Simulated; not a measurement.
**La₂O₃ (within 0.1 Å of P-3m1, No. 164, 15 atoms in the cell; start mp-557691)**

Method: LDA (PAW).

Settings: plane-wave cutoff 520 eV, 10×10×4 k mesh (along the axes of the cell as run), Fermi–Dirac smearing 0.01 eV, scalar-relativistic PAW data made under PBE.

Cell (relaxed at this level):

```xyz
15
Lattice="6.8337 -1.9414 -0.1367 6.8337 1.9414 -0.1367 -1.6956 0.0000 8.8184" Properties=species:S:1:pos:R:3 pbc="T T T"
La     2.7472     0.0000     7.4919
La     9.2247     0.0000     1.0531
La     7.8681     0.0000     4.4608
La     4.1038     0.0000     4.0842
La    -1.0168     0.0000     7.1143
La    12.9887     0.0000     1.4308
O      1.0454     0.0000     5.8938
O     10.9265     0.0000     2.6512
O      1.7119     0.0000     2.8935
O     10.2600     0.0000     5.6516
O      5.8066     0.0000     5.6813
O      6.1653     0.0000     2.8638
O      0.6852     0.0000     8.7118
O     11.2867     0.0000    -0.1668
O      6.8337     0.0000    -0.1367
```

band gap: 3.75 eV (on the SCF k mesh)
Γ–Γ gap of this 15-atom cell: 4.34 eV (the cell holds three 5-atom primitive cells, so other k-points of the primitive cell fold onto its Γ)

Spin–orbit coupling is not included.

Static lattice: no zero-point or thermal effects.

A start named mp-… is a Materials Project structure, which need not be a measured phase.
